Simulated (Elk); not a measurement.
Input and output of a self-consistent single point for TiC (I4mm, 2 atoms in the cell) (Elk).

Method: PBE, all-electron FP-LAPW, Elk's shipped species files, default APW+lo basis in Elk.

```
TiC
1.0
    0.00000     2.15850     2.15850
    2.15850     0.00000     2.15850
    2.15850     2.15850     0.00000
Ti C
1 1
Direct
  0.01158   0.01158   0.98842
  0.50000   0.50000   0.50000
```

Reference input (self-consistent single point, DFT, PBE, all-electron FP-LAPW, Elk's shipped species files, default APW+lo basis): xctype = 20; rgkmax = 7; stype = 3; swidth = 0.00367493 Ha; ngridk = 6 6 6; rmtscf = 0.89. This run's input differs from it in these lines:

```diff
@@ -17,2 +17,8 @@
   0.00367493
+
+epspot
+  3.7e-16
+
+epsengy
+  3.7e-14
```

Log, with long lists cut:

```
│ Self-consistent loop started │
│ Loop number : 1 │
 total energy                :     -888.553837494
│ Loop number : 2 │
 total energy                :     -888.716230727
RMS change in Kohn-Sham potential (target) :    2.737176826     (  0.3700000000E-15)
Absolute change in total energy (target)   :   0.1623932330     (  0.3700000000E-13)
│ Loop number : 3 │
 total energy                :     -888.645341093
RMS change in Kohn-Sham potential (target) :    2.701581307     (  0.3700000000E-15)
Absolute change in total energy (target)   :   0.3029132567E-01 (  0.3700000000E-13)
│ Loop number : 4 │
   [... lines left out ...]
Absolute change in total energy (target)   :   0.5772562872E-08 (  0.3700000000E-13)
│ Loop number : 198 │
 total energy                :     -892.041938095
RMS change in Kohn-Sham potential (target) :   0.2950600646E-08 (  0.3700000000E-15)
Absolute change in total energy (target)   :   0.8902475201E-07 (  0.3700000000E-13)
│ Loop number : 199 │
 total energy                :     -892.041938095
RMS change in Kohn-Sham potential (target) :   0.1239100432E-08 (  0.3700000000E-15)
Absolute change in total energy (target)   :   0.2208150818E-07 (  0.3700000000E-13)
│ Loop number : 200 │
Reached self-consistent loops maximum

Energies :
 Fermi                       :     0.382556061570
 total energy                :     -892.041938094

Density of states at Fermi energy :    11.87185306
 (states/Hartree/unit cell)

Estimated indirect band gap :   0.6575828929E-02
 from k-point     22 to k-point     46
Estimated direct band gap   :   0.7694639420E-02
 at k-point     21

Charges :
 core                        :    12.00000000
 valence                     :    16.00000000
 interstitial                :    3.379507346
 muffin-tins (core leakage)
  species :    1 (Ti)
   atom    1                 :    19.91214008     (  0.1175197717E-07)
  species :    2 (C)
   atom    1                 :    4.708352576     (  0.2053406307E-04)
 total in muffin-tins        :    24.62049265
 total calculated charge     :    28.00362984
 total charge                :    28.00000000
 error                       :   0.3629844360E-02

│ Self-consistent loop stopped │
```

The run ended unconverged after 200 iterations: the energy had settled, but the energy target lies below what double precision can resolve at this total energy. The estimated band gaps in the log are only spacings between levels on the coarse 6×6×6 k-mesh; TiC is a metal.

The starting cell has typed, rounded lattice constants, without a prior relaxation at this level. Its lattice was rescaled by up to half a per cent. One atom was moved a little off its site on purpose. Values depend on the basis (sphere radii, cutoffs, local orbitals), which need not be converged.

Cost on one core of a shared machine: roughly 2 min.
